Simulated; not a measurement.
Consider Ir vacancy in NbIr3 (Pm-3m), neutral cell. Method: PBE, PAW (plane waves to 420 eV).

Settings: 32 host sites, the relaxed PBE lattice, a 2×2×2 k-point mesh shifted by half a step, smearing 0.10 eV, spin-restricted, no image-charge correction. No zero-point or tunnelling terms. Spin-orbit coupling is left out. Forms of the defect that were not tried may lie lower.

Barriers: single points on a 4×4×4 k-point mesh shifted by half a step at the bands' geometries (they differ from the bands' own by up to 0.16 eV, and are uncertain by about as much).

The step: one Ir atom jumps into the vacancy from a nearby Ir site; the atom moves 2.77 Å along (-0.50, 0.00, 0.50) of the unit cell; the moving atom starts with neighbours 4 Ir at 2.77, 3 Ir at 2.78; 2 Nb at 2.74, 2 Nb at 2.77 Å and ends with 4 Ir at 2.77, 3 Ir at 2.78; 2 Nb at 2.74, 2 Nb at 2.77 Å.

Q: Give the migration barrier of this step at the level PBE, PAW.

A: 2.81 eV, the same both ways. At the saddle the moving atom has neighbours 2 Ir at 2.54, 2 Ir at 3.03, 2 Ir at 3.10; 2 Nb at 2.56 Å. The saddle point's order was not checked, and it lies on a symmetry element of the cell, where a band can be held.
